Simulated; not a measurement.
**(CdTe)15/(AgI)1 zinc blende (110) superlattice on InSb (AgI held in this type, which need not be the stable form) (the substrate's cell is 0.3 % off cubic on its mesh, so the two in-plane strains differ)**

A (110) superlattice of 15 layers of CdTe and 1 of AgI (both in the zinc blende type), in-plane lattice that of InSb; the cell holds Cd15Te15Ag1I1 (AgI held in this type, which need not be the stable form); the substrate's cell, relaxed on its own mesh, departs from cubic by 0.3 %.

All values below come from PBE (plane waves to 420 eV, PAW). No spin–orbit coupling; with elements this heavy it can move edges by tenths of an eV. Its k-point mesh 5×4×1, Fermi–Dirac width 0.01 eV.

```
Property                                                                                           Value
-----------------------------------------------------------------------  -------------------------------
period                                                                                           37.44 Å
in-plane lattice vector                                                                          4.696 Å
strain of bulk CdTe held on this lattice, in plane and along the normal  +0.37 and +0.11 %, then -0.18 %
PBE gap of the superlattice over the mesh and listed points off it                               0.58 eV
```

```xyz
32
Lattice="4.6965 0.0000 0.0000 0.0000 6.6248 0.0000 0.0000 0.0000 37.4419" Properties=species:S:1:pos:R:3 pbc="T T T"
Cd     0.0000     0.1400     0.1812
Te     2.3482     1.7105    -0.0279
Cd     2.3482     3.2819     2.3450
Te     0.0000     4.9397     2.3624
Cd     0.0000    -0.0122     4.6953
Te     2.3482     1.6400     4.6976
Cd     2.3482     3.3014     7.0341
Te     0.0000     4.9514     7.0316
Cd     0.0000    -0.0102     9.3671
Te     2.3482     1.6396     9.3696
Cd     2.3482     3.3034    11.7046
Te     0.0000     4.9534    11.7039
Cd     0.0000    -0.0083    14.0394
Te     2.3482     1.6417    14.0403
Cd     2.3482     3.3045    16.3756
Te     0.0000     4.9545    16.3756
Cd     0.0000    -0.0083    18.7118
Te     2.3482     1.6417    18.7109
Cd     2.3482     3.3034    21.0466
Te     0.0000     4.9534    21.0472
Cd     0.0000    -0.0102    23.3841
Te     2.3482     1.6396    23.3816
Cd     2.3482     3.3014    25.7171
Te     0.0000     4.9514    25.7196
Cd     0.0000    -0.0122    28.0559
Te     2.3482     1.6400    28.0536
Cd     2.3482     3.2819    30.4061
Te     0.0000     4.9397    30.3887
Cd     0.0000     0.1400    32.5700
Te     2.3482     1.7105    32.7791
Ag     2.3482     3.2304    35.0966
I      0.0000     5.0629    35.0966
```
